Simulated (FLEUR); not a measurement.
**Short convergence ladders for MoS₂ (R3m, 3 atoms in the cell)**

```yaml
crystal:
  lattice:
    - [1.60011, 0.92382, 6.51451]
    - [-1.60011, 0.92382, 6.51451]
    - [0.00000, -1.84765, 6.51451]
  atoms:
    - { symbol: Mo, position: [0.00234, 0.00234, 0.00234] }
    - { symbol: S, position: [0.41294, 0.41294, 0.41294] }
    - { symbol: S, position: [0.25330, 0.25330, 0.25330] }
```

Base method: PBE, all-electron FLAPW (FLEUR), scalar-relativistic valence.

Base settings: Kmax = 4 1/bohr; GmaxXC = 16 1/bohr; xcFunctional = pbe; jspins = 1; l_soc = F; mode = hist; fermiSmearingEnergy = 0.00036749 Htr; mesh (inpgen div1-3) = 4 4 4; inpgen gamma flag = true; Gmax = 16 1/bohr.

Core times come from one kind of shared machine, to one figure; runs under 30 s give none.

**The k-point mesh**

Moved along: kpt_gamma.

Only quantities that move along the ladder and can be compared are tabulated.

```csv
kpt_div,free energy less the last step's (meV/atom),largest difference of a force vector from the last step's (eV/Å),core time / last (rough)
2 2 2,277.77,0.622,0.2
3 3 3,-7.25,0.173,0.3
4 4 4,-18.06,0.028,0.6
5 5 5,0.39,0.006,0.7
6 6 6,0.37,0.006,0.7
8 8 8,0.09,0.000,1
10 10 10,0.00,0.000,1
```

Coarsest kpt_div that holds the forces within 0.005 eV/Å of the last step, with all finer ones: 8 8 8; the step before is off by 0.006 eV/Å.

Coarsest kpt_div that holds the free energy within 1 meV/atom of the last step, with all finer ones: 5 5 5; the step before is off by 18 meV/atom.

**Shifted k-point meshes**

In this ladder: kpt_gamma = false.

Only quantities that move along the ladder and can be compared are tabulated.

| kpt_div | free energy less the last step's (meV/atom) | largest difference of a force vector from the last step's (eV/Å) | core time / last (rough) |
|---|---|---|---|
| 2 2 2 | 276.96 | 0.635 | 0.08 |
| 4 4 4 | -17.94 | 0.028 | 0.07 |
| 6 6 6 | 0.30 | 0.006 | 0.3 |
| 8 8 8 | 0.05 | 0.000 | 0.4 |
| 14 14 14 | 0.00 | 0.000 | 1 |

Coarsest kpt_div that holds the free energy within 5 meV/atom of the last step, with all finer ones: 6 6 6, at about 0.3 of the last step's time; the step before is off by 18 meV/atom.

Coarsest kpt_div that holds the forces within 0.02 eV/Å of the last step, with all finer ones: 6 6 6, at about 0.3 of the last step's time; the step before is off by 0.028 eV/Å.

**The width of Fermi-Dirac smearing**

The mesh stays at the base's, so the ladder's end is converged at best in this setting alone.

This MoS₂ is a semiconductor, so once the width is small against the gap, narrowing it further hardly changes the occupations or the energy.

Only quantities that move along the ladder and can be compared are tabulated; pressure and forces are left out.

```csv
fermiSmearingEnergy,free energy less the last step's (meV/atom),energy extrapolated to zero width less the last step's (meV/atom),core time / last (rough)
0.0367493 Htr,-637.93,235.44,1
0.0183747 Htr,-67.82,60.75,0.4
0.00734986 Htr,-0.96,1.42,0.6
0.00367493 Htr,-0.01,0.03,0.4
0.00073499 Htr,0.00,0.00,1
```

Widest fermiSmearingEnergy that holds the energy extrapolated to zero width within 1 meV/atom of the last step, with all finer ones: 0.00367493 Htr, at about 0.4 of the last step's time; the step before is off by 1.4 meV/atom.

Widest fermiSmearingEnergy that holds the free energy within 2 meV/atom of the last step, with all finer ones: 0.00734986 Htr; the step before is off by 68 meV/atom.

On the base run: the starting cell comes from a database of computed structures (which also holds hypothetical and non-ambient phases and stackings), without a prior relaxation at this level. Its lattice was rescaled by up to half a per cent. One atom was moved a little off its site on purpose. Spin polarisation is off. Values depend on the basis (sphere radii, cutoffs, local orbitals), which need not be converged. In the base run, forces exceed 1 eV/Å.
